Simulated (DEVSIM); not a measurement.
System: Cr/ZrO2/p-Ge capacitor, at 300 K.

Layer 1 from the left is ZrO2, thickness (nm) 3.20. Layer 2 from the left is Ge, thickness (nm) 5400, Na (cm⁻³) 1.2e16.

Metal gate on the left, work function 4.5 eV. Fixed charge at the semiconductor interface 1.3e12 cm⁻² (in units of +e); interface traps 1e12 cm⁻² eV⁻¹, uniform in energy, neutral level at 0.7 of the gap above the valence band.

The device is made up for the run: typed textbook-type constants, with dimensions and the other settings drawn at random. Values at 300 K.

ZrO2: gap (eV) 5.7, affinity (eV) 2.6, permittivity 25. Ge: gap (eV) 0.664, affinity (eV) 4, permittivity 16, Nc (cm⁻³) 1.04e19, Nv (cm⁻³) 6e18.

DEVSIM, 1D Poisson equation in equilibrium, Boltzmann statistics, complete ionisation; no quantum confinement or tunnelling. Metal contacts follow the ideal Schottky-Mott rule: no Fermi-level pinning, no interface dipoles.

### Question
What does the simulation give for the flat-band voltage, the threshold voltage (band bending 2φF), the minimum of the low-frequency capacitance?

### Answer
flat-band voltage -0.04 V; threshold voltage (band bending 2φF) 0.30 V; minimum of the low-frequency capacitance 0.235 μF/cm².
